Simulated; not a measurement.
Results of r²SCAN+rVV10 (plane waves, PAW) for GeS2 (I-42d, No. 122, 6 atoms in the cell; start COD 1528803).

Input file:

Input:
```yaml
crystal:
  lattice:
    - [-2.7541805184, 2.7541805184, 4.5162059191]
    - [2.7541805184, -2.7541805184, 4.5162059191]
    - [2.7541805184, 2.7541805184, -4.5162059191]
  atoms:
    - { symbol: S, position: [0.375, 0.3626237359, 0.4876237359] }
    - { symbol: S, position: [0.6373762641, 0.125, 0.0123762641] }
    - { symbol: S, position: [0.875, 0.8873762641, 0.5123762641] }
    - { symbol: S, position: [0.1126237359, 0.625, 0.9876237359] }
    - { symbol: Ge, position: [0.0, 0.0, 0.0] }
    - { symbol: Ge, position: [0.75, 0.25, 0.5] }
basis:
  ecutwfc: 560
  ecutrho_ratio: 4
  xc_grid: 3
kpoints:
  mp_grid: { grid: [10, 10, 10] }
hamiltonian:
  xc: r2scan
  dispersion: rvv10
  pseudopotentials: { paw: { folder: ./paw }, kind: paw }
scf:
  occupations: { method: fermi_dirac, width: 0.01 }
output:
  forces: true
  stress: true
  eigenvalues: true
relax:
  f_tol: 0.004
  escape_saddle: false
  max_steps: 80
  cell: { stress_tol: 0.02, fix: [volume] }
```

The run printed, among other lines:

```
Relaxation: its limit of steps is 80 (relax.max_steps)
Crystal: 6 atoms, lattice volume = 137.031 Å³
Basis set: ecut = 560 eV, 4153 PW (Γ), exchange–correlation on 144×144×144 points (27 copies of the dense FFT grid, shifted against one another)
Bands: 32, of which v1, the nominal top of the filled ones, is band 26 counted from 1 (25 counted from 0)
Symmetry: 8 space group operations
Space group: I-42d (ITA 122), of the structure as read, at distance tolerance 5.2e-5 Å
k-points: 102 of 1000 (time reversal used)
Initial density: superposition of atomic densities (chi_scale 0.1, normalization cell, long waves kept (reshape's long-wave potential 0.02 eV rms))
Functional: x = r2scan, c = r2scan + rvv10(b = 11.95, C = 0.0093); τ floored in thin density (d = 2e-4 eV/Å³)
SCF iter   1: F=—  HF=-12226.862449 eV  |F-HF|=—  |Δ(HF+E_count)|=         —  Δρ=4.32e-2  dr2=1.55e0  dr2_τ=7.79e-2
SCF iter   2: F=—  HF=-12226.748173 eV  |F-HF|=—  |Δ(HF+E_count)|=   1.14e-1  Δρ=2.37e-2  dr2=4.89e-1  dr2_τ=3.51e-3
  ...
SCF 1 converged in 8 iterations: F = -12226.723163 eV  dr2 = 7.37e-8
Crystal: 6 atoms, lattice volume = 137.031 Å³
Basis set: ecut = 560 eV, 4161 PW (Γ), exchange–correlation on 144×144×144 points (27 copies of the dense FFT grid, shifted against one another)
  ...
Basis set: ecut = 560 eV, 4145 PW (Γ), exchange–correlation on 144×144×144 points (27 copies of the dense FFT grid, shifted against one another)
SCF 4 converged in 6 iterations: F = -12226.732281 eV  dr2 = 3.46e-9
Crystal: 6 atoms, lattice volume = 137.031 Å³
Basis set: ecut = 560 eV, 4129 PW (Γ), exchange–correlation on 144×144×144 points (27 copies of the dense FFT grid, shifted against one another)
SCF 5 converged in 6 iterations: F = -12226.732442 eV  dr2 = 2.58e-9
Crystal: 6 atoms, lattice volume = 137.031 Å³
SCF 6 converged in 7 iterations: F = -12226.732448 eV  dr2 = 5.23e-12
Crystal: 6 atoms, lattice volume = 137.031 Å³
SCF iter   5: F=—  HF=-12226.732457 eV  |F-HF|=—  |Δ(HF+E_count)|=   1.63e-9  Δρ=1.48e-7  dr2=3.73e-11  dr2_τ=7.34e-13
SCF iter   6: F=-12226.732457 eV  HF=-12226.732457 eV  |F-HF|=5.46e-12  |Δ(HF+E_count)|=  1.82e-12  Δρ=5.82e-8  dr2=6.30e-12  dr2_τ=1.08e-13
SCF 7 converged in 6 iterations: F = -12226.732457 eV  dr2 = 6.30e-12
SCF converged after 6 iterations
Free energy (F): -12226.732457 eV
Internal energy: -12226.732457 eV  (E = F + TS)
E sigma→0 (E₀):  -12226.732457 eV
Fermi energy:    5.788141 eV
--- Forces (eV/Å), atoms counted from 1 ---
  atom   1  S      0.00029459     0.00000000     0.00000000
  atom   2  S     -0.00000000    -0.00029459     0.00000000
  atom   3  S     -0.00029459     0.00000000     0.00000000
  atom   4  S     -0.00000000     0.00029459     0.00000000
  atom   5  Ge    -0.00000000    -0.00000000     0.00000000
  atom   6  Ge    -0.00000000    -0.00000000    -0.00000000
--- Stress (GPa, compression-positive) ---
        0.499685      -0.000000       0.000000
       -0.000000       0.499685      -0.000000
       -0.000000      -0.000000       0.500660
  P = ⅓ Tr σ = 0.5000 GPa (5.000 kbar)
```

The cell is one volume of an energy–volume scan, off the minimum.

The PAW data were made under PBE.

Note: the relaxation could not lower the start's symmetry, so the cell can be a saddle point above a distorted one.

The result took very roughly 10 core-minutes.
